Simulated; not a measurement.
Start from LaCoO3 (orthorhombic perovskite, space group Imma, 10 atoms a cell; ferromagnetic).

Method: Kohn–Sham DFT with the PBEsol functional, run with PAW and 420 eV plane waves, spin-orbit coupling left out.

Base values:

```
Quantity                Value
-------------------  --------
Volume per atom      10.89 Å³
Largest site moment    1.0 μB
Band gap                 zero
```

The change: a hydrostatic pressure of 3 GPa.

How does this affect the volume per atom, largest site moment and band gap?

The volume per atom falls by 0.17 Å³ to 10.72 Å³; the largest site moment falls by 0.1 μB to 0.9 μB; the band gap is still zero.

The k-mesh is 8×8×8. Relaxations can't break the symmetry they start with, and stability was not tested. No Hubbard U is applied, and the spin state is the run's own (LaCoO3 ferromagnetic); the real compound is rhombohedral and, at low temperature, a non-magnetic insulator with low-spin Co.
